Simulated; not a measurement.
A structure of (AlN)5/(GaN)9 wurtzite (0001) superlattice on AlN off equilibrium:

```yaml
crystal:
  lattice:
    - [3.13020, 0.00000, 0.00000]
    - [-1.56510, 2.71083, 0.00000]
    - [0.00000, 0.00000, 36.58005]
  atoms:
    - { symbol: Al, position: [0.33333, 0.66667, 0.00000] }
    - { symbol: N, position: [0.33333, 0.66667, 0.05158] }
    - { symbol: Al, position: [0.66667, 0.33333, 0.06860] }
    - { symbol: N, position: [0.66667, 0.33333, 0.12018] }
    - { symbol: Al, position: [0.33333, 0.66667, 0.13719] }
    - { symbol: N, position: [0.33333, 0.66667, 0.18877] }
    - { symbol: Al, position: [0.66667, 0.33333, 0.20579] }
    - { symbol: N, position: [0.66667, 0.33333, 0.25737] }
    - { symbol: Al, position: [0.33333, 0.66667, 0.27438] }
    - { symbol: N, position: [0.33333, 0.66667, 0.32597] }
    - { symbol: Ga, position: [0.66667, 0.33333, 0.34407] }
    - { symbol: N, position: [0.66667, 0.33333, 0.39897] }
    - { symbol: Ga, position: [0.33333, 0.66667, 0.41707] }
    - { symbol: N, position: [0.33333, 0.66667, 0.47197] }
    - { symbol: Ga, position: [0.66667, 0.33333, 0.49008] }
    - { symbol: N, position: [0.66667, 0.33333, 0.54497] }
    - { symbol: Ga, position: [0.33333, 0.66667, 0.56308] }
    - { symbol: N, position: [0.33333, 0.66667, 0.61798] }
    - { symbol: Ga, position: [0.66667, 0.33333, 0.63608] }
    - { symbol: N, position: [0.66667, 0.33333, 0.69098] }
    - { symbol: Ga, position: [0.33333, 0.66667, 0.70908] }
    - { symbol: N, position: [0.33333, 0.66667, 0.76398] }
    - { symbol: Ga, position: [0.66667, 0.33333, 0.78209] }
    - { symbol: N, position: [0.66667, 0.33333, 0.83698] }
    - { symbol: Ga, position: [0.33333, 0.66667, 0.85509] }
    - { symbol: N, position: [0.33333, 0.66667, 0.90999] }
    - { symbol: Ga, position: [0.66667, 0.33333, 0.92809] }
    - { symbol: N, position: [0.66667, 0.33333, 0.98299] }
```

Method: PBE (plane waves to 420 eV, PAW). No spin–orbit coupling. Its k-point mesh 9×9×1, Fermi–Dirac width 0.01 eV.

### Question
What forces act on the atoms (eV/Å, in the order given), and what is the pressure?

### Answer
| atom | Fx | Fy | Fz |
|---|---|---|---|
| Al1 | 0.000 | 0.000 | -0.713 |
| N2 | 0.000 | 0.000 | 0.514 |
| Al3 | 0.000 | 0.000 | -0.500 |
| N4 | 0.000 | 0.000 | 0.499 |
| Al5 | 0.000 | 0.000 | -0.498 |
| N6 | 0.000 | 0.000 | 0.496 |
| Al7 | 0.000 | 0.000 | -0.496 |
| N8 | 0.000 | 0.000 | 0.509 |
| Al9 | 0.000 | 0.000 | -0.571 |
| N10 | 0.000 | 0.000 | -0.020 |
| Ga11 | 0.000 | 0.000 | 0.702 |
| N12 | 0.000 | 0.000 | -0.481 |
| Ga13 | 0.000 | 0.000 | 0.472 |
| N14 | 0.000 | 0.000 | -0.471 |
| Ga15 | 0.000 | 0.000 | 0.469 |
| N16 | 0.000 | 0.000 | -0.468 |
| Ga17 | 0.000 | 0.000 | 0.468 |
| N18 | 0.000 | 0.000 | -0.468 |
| Ga19 | 0.000 | 0.000 | 0.468 |
| N20 | 0.000 | 0.000 | -0.468 |
| Ga21 | 0.000 | 0.000 | 0.468 |
| N22 | 0.000 | 0.000 | -0.467 |
| Ga23 | 0.000 | 0.000 | 0.468 |
| N24 | 0.000 | 0.000 | -0.467 |
| Ga25 | 0.000 | 0.000 | 0.465 |
| N26 | 0.000 | 0.000 | -0.492 |
| Ga27 | 0.000 | 0.000 | 0.481 |
| N28 | 0.000 | 0.000 | 0.101 |

Pressure: 4.99 GPa.
